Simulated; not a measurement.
An input (PBE, without spin-orbit coupling):

Input:
```yaml
crystal:
  lattice:
    - [4.4877525416, 0, 0]
    - [0, 4.4877525416, 0]
    - [2.2438762708, -2.2438762708, 3.2953710335]
  atoms:
    - { symbol: Mg, position: [0, 0, 0] }
    - { symbol: Te, position: [0.75, 0.75, 0.5] }
basis: { ecutwfc: 420, ecutrho_ratio: 4, xc_grid: 2, fft_grid_basis: typed }
kpoints: { mp_grid: { grid: [9, 9, 9] } }
hamiltonian:
  xc: pbe
  dispersion: none
  pseudopotentials: { kind: paw }
scf: { occupations: { method: fermi_dirac, width: 0.05 } }
relax: { f_tol: 0.005, max_steps: 50, cell: { stress_tol: 0.01, fix: [a, b, gamma] } }
output: { forces: true, stress: true }
checkpoint: { write: state.ck, write_every: 1000 }
```

Q: Which symmetry and how many k-points will the program report, and about how many plane waves at Γ?

A: Space group I-4m2 (ITA 119) with 8 operations, k-points 75 of 729, and 1283 plane waves at Γ.

Q: And the final pressure?

A: 0.64 GPa (compression positive).

The cells carry an imposed strain or load. Whether these cells are dynamically stable was not tested. The cell was made from MgTe in the zinc blende structure (space group F-43m, No. 216) by this change: biaxial strain −2.50 %, plane normal [001], relaxed out of plane.
